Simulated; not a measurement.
Strongest site found for several adsorbates on rock-salt TiC (100) (C + Ti on top).

Host crystal: rock-salt TiC, a metal or without a clear band gap (PBE).

Calculation: PBE (plane waves to 420 eV, PAW).

Counted are starts at which the adsorbate stayed whole and on top. Thin slabs; no dispersion, zero-point or thermal terms; negative values mean binding.

| adsorbate, area an adsorbate | reference | bonded to | E_ads (eV) | shortest bond to the host (Å) |
|---|---|---|---|---|
| Cl, 19 Å² | ½ Cl2(g) | Ti | ___ | 2.30 |
| H, 38 Å² | ½ H2(g) | C | -0.47 | 1.12 |
| H, 9 Å² | ½ H2(g) | C | -0.14 | 1.13 |
| Cl, 9 Å² | ½ Cl2(g) | Ti | ___ | ___ |
| F, 38 Å² | ½ F2(g) | Ti | ___ | 1.81 |
| F, 19 Å² | ½ F2(g) | Ti | ___ | 1.78 |
| F, 9 Å² | ½ F2(g) | Ti | -2.40 | 1.76 |
| Cl, 38 Å² | ½ Cl2(g) | Ti | -0.90 | 2.30 |

Q: What belongs in the gaps?

A: 
- Cl, 19 Å², E_ads (eV): -0.61
- Cl, 9 Å², E_ads (eV): -0.36
- Cl, 9 Å², shortest bond to the host (Å): 2.32
- F, 38 Å², E_ads (eV): -2.83
- F, 19 Å², E_ads (eV): -2.68
